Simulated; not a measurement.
Consider Pd in the fcc (Cu type) structure (space group Fm-3m, No. 225; a = 3.9453 Å; relaxed with 0.1 eV smearing). Axes: x, y, z lie along the cube axes.

Calculations: PBE, PAW, 420 eV (spin-orbit coupling left out), earlier PAW set.

Strains are applied to the cell and any free atomic positions relax.

One change was made to it. Results:

The pressure goes from zero to 47.5 GPa; the energy goes up by 0.305 eV/atom.

Problem. What was done to the base?
A) isotropic strain −5.70 %
B) uniaxial strain ε_xx = −2.50 %
C) isotropic strain +3.16 %
D) uniaxial strain ε_xx = −3.00 %
E) isotropic strain +2.93 %

Solution. A, isotropic strain −5.70 %. For comparison, the energy relative to the base in the other runs: isotropic strain +3.16 % gives +62 meV/atom; uniaxial strain ε_xx = −3.00 % gives +9.3 meV/atom; uniaxial strain ε_xx = −2.50 % gives +6.4 meV/atom; isotropic strain +2.93 % gives +54 meV/atom.

No phonon test of stability was made. All final runs are without spin polarisation. Pd lies near a magnetic instability that expansion can trigger; it was not tested.
